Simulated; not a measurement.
Start from Fe in the bcc (W type) structure (space group Im-3m, No. 229; a = 2.787 Å; ferromagnetic).

All numbers come from PBEsol, without spin-orbit coupling, earlier PAW set.

Before the change:

The shortest interatomic distance is 2.413 Å.

Modification: the moments start antiparallel in the pattern ↑↓ in a 2-atom cell (cell doubled with q = (0, 0, 1/2) in the reciprocal basis of the base), and the cell is relaxed again.

Starting cell:

```
CELL_PARAMETERS angstrom
     -1.39339     1.39339    -1.39339
      1.39339    -1.39339    -1.39339
     -2.78678    -2.78678     0.00000
ATOMIC_POSITIONS crystal
  Fe 0.00000 0.00000 0.00000
  Fe 0.50000 0.50000 0.50000
```

Signs of the starting moments, in the order of the atoms: + −.

Question: What does the calculation give for the energy relative to the base after the change?

Answer: The energy rises by 0.03 eV/atom (to 0.01 eV only: unlike meshes or grids). The cell does not stay bcc: it relaxes to a tetragonal structure (I4/mmm) close to fcc, with 12 near neighbours per atom. The rise is thus not the cost of antiparallel moments in bcc Fe, but that of the change in magnetic order and structure together.

Question: Predict the new shortest interatomic distance.

Answer: The shortest interatomic distance decreases by 0.020 Å to 2.393 Å.

Other magnetic orders, which the real material may have, were not ruled out. Stability against distortions was not tested.
